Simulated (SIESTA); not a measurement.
SIESTA run on β-Sn (white tin, 2 atoms in the cell; one atom moved off its site lowers the symmetry from I4₁/amd to Imma): self-consistent single point.

Level of theory: GGA PBE, numerical atomic orbitals DZP, PseudoDojo PBE standard norm-conserving potentials (rewritten from UPF to PSML) (SIESTA).

```xyz
2
Lattice="-2.9237 2.9237 1.5948 2.9237 -2.9237 1.5948 2.9237 2.9237 -1.5948" Properties=species:S:1:pos:R:3 pbc="T T T"
Sn     2.9237     0.0000     0.8474
Sn     0.0000     0.0000     0.0000
```

Reference input (self-consistent single point, DFT, GGA PBE, numerical atomic orbitals DZP, PseudoDojo PBE standard norm-conserving potentials (rewritten from UPF to PSML)): XC.functional = GGA; XC.authors = PBE; potentials = PseudoDojo PBE standard; PAO.BasisSize = DZP; PAO.EnergyShift = 0.01 Ry; MeshCutoff = 400 Ry; kgrid.MonkhorstPack = 6 6 6; OccupationFunction = MP; OccupationMPOrder = 0; ElectronicTemperature = 1160.45 K; MaxSCFIterations = 150; SCF.Mixer.Method = Pulay. This run's input differs from it in these lines:

```diff
@@ -27,9 +27,8 @@
 %block kgrid.MonkhorstPack
-    6   0   0  0.0
-    0   6   0  0.0
-    0   0   6  0.0
+   10   0   0  0.0
+    0  10   0  0.0
+    0   0  10  0.0
 %endblock kgrid.MonkhorstPack
-OccupationFunction           MP
-OccupationMPOrder            0
-ElectronicTemperature        1160.45 K
+OccupationFunction           FD
+ElectronicTemperature        2320.9 K
```

Output (repeated stretches shortened):

```
        iscf     Eharris(eV)        E_KS(eV)     FreeEng(eV)     dDmax    Ef(eV) dHmax(eV)
   scf:    1    -4288.282633    -4288.364771    -4288.489099  0.841378 -3.276459  2.845743
   scf:    2    -4288.487673    -4288.426884    -4288.551570  0.017567 -3.308315  2.449422
   scf:    3    -4288.723278    -4288.597450    -4288.724403  0.099213 -3.504369  0.042282
   scf:    4    -4288.597357    -4288.597422    -4288.724426  0.002934 -3.510367  0.037335
   scf:    5    -4288.597712    -4288.597572    -4288.724468  0.002308 -3.507809  0.001897
   scf:    6    -4288.597607    -4288.597589    -4288.724469  0.000194 -3.508050  0.000521
mix: Pulay -- inversion failed, > SVD [rank/size] 4 / 5
   scf:    7    -4288.597591    -4288.597590    -4288.724469  0.000023 -3.508004  0.000079
SCF Convergence by DM+H criterion
max |DM_out - DM_in|         :     0.0000232298
max |H_out - H_in|      (eV) :     0.0000788119
SCF cycle converged after 7 iterations

Using DM_out to compute the final energy and forces

siesta: E_KS(eV) =            -4288.5976

siesta: E_KS - E_eggbox =     -4288.5976

siesta: Atomic forces (eV/Ang):
     1    0.000061    0.000124   -0.028235
     2   -0.000082    0.000085    0.028145
   Tot   -0.000021    0.000209   -0.000090
   Max    0.028235
   Res    0.016276    sqrt( Sum f_i^2 / 3N )
   Max    0.028235    constrained

Stress tensor Voigt[x,y,z,yz,xz,xy] (kbar):      -32.27      -43.38      -14.44        0.01        0.01        0.22
(Free)E + p*V (eV/cell)    -4287.7024
Target enthalpy (eV/cell)    -4288.7245

siesta: Program's energy decomposition (eV):
siesta: FreeEng =     -4288.724469

   [... lines left out ...]
siesta: Cell volume =         54.530193 Ang**3
siesta:          30.02957382         30.26146679  kBar
   [... lines left out ...]

              0.092   0.189
   2 14.000   1.322   0.190   0.462   0.412   0.467   0.185   0.175   0.178
              2.014   2.007   2.002   2.007   2.002   0.045   0.084   0.167

              0.092   0.189

mulliken: Qtot =       28.000

Mulliken Atomic Populations:
Atom #   charge [q] valence [e]  Species
     1    -0.000012   14.000012  Sn
     2     0.000012   13.999988  Sn
 Total    -0.000000
```

The run converged in 7 iterations. Against the reference run the free energy drops by 36.3 meV/atom, the pressure goes from 2.71 to 3.00 GPa and the largest force goes from 0.034 to 0.028 eV/Å.

The starting cell has typed, rounded lattice constants, without a prior relaxation at this level. Its lattice was rescaled by up to half a per cent. One atom was moved a little off its site on purpose. Values carry the incompleteness of an atom-centred basis. With a pressure of about 3 GPa the cell is away from its equilibrium volume at this level.

Cost on one core of a shared machine: roughly 50 s.
